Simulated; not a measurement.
(MgS)6/(ZnSe)6 zinc blende (001) superlattice on Ge -3.0% (MgS held in this type, which need not be the stable form), space group Pmm2.

```
CELL_PARAMETERS angstrom
      3.95532     0.00000     0.00000
      0.00000     3.95532     0.00000
      0.00000     0.00000    35.17205
ATOMIC_POSITIONS crystal
  Mg 0.00000 0.00000 0.00173
  S  0.50000 0.00000 0.04333
  Mg 0.50000 0.50000 0.08489
  S  0.00000 0.50000 0.12632
  Mg 0.00000 0.00000 0.16783
  S  0.50000 0.00000 0.20927
  Mg 0.50000 0.50000 0.25078
  S  0.00000 0.50000 0.29222
  Mg 0.00000 0.00000 0.33373
  S  0.50000 0.00000 0.37517
  Mg 0.50000 0.50000 0.41664
  S  0.00000 0.50000 0.45799
  Zn 0.00000 0.00000 0.49564
  Se 0.50000 0.00000 0.53746
  Zn 0.50000 0.50000 0.57923
  Se 0.00000 0.50000 0.62105
  Zn 0.00000 0.00000 0.66291
  Se 0.50000 0.00000 0.70472
  Zn 0.50000 0.50000 0.74658
  Se 0.00000 0.50000 0.78839
  Zn 0.00000 0.00000 0.83026
  Se 0.50000 0.00000 0.87205
  Zn 0.50000 0.50000 0.91392
  Se 0.00000 0.50000 0.95570
```

Calculation: PBE (plane waves to 420 eV, PAW). Spin–orbit coupling is left out; PBE gaps are too small against experiment. Its k-point mesh 6×6×1, Fermi–Dirac width 0.01 eV.

**Question.** List the levels next to the gap at Γ of this cell's own (folded) zone, from the top of the valence band (the table ends after a fixed count of bands, which can cut a degenerate set).

**Answer.** 
```json
[
 {"band": "v4", "E − E_v (eV)": "-0.302"},
 {"band": "v3", "E − E_v (eV)": "-0.301"},
 {"band": "v2", "E − E_v (eV)": "-0.002"},
 {"band": "v1", "E − E_v (eV)": "0.000"},
 {"band": "c1", "E − E_v (eV)": "1.526"},
 {"band": "c2", "E − E_v (eV)": "2.205"},
 {"band": "c3", "E − E_v (eV)": "2.400"},
 {"band": "c4", "E − E_v (eV)": "2.724"}
]
```
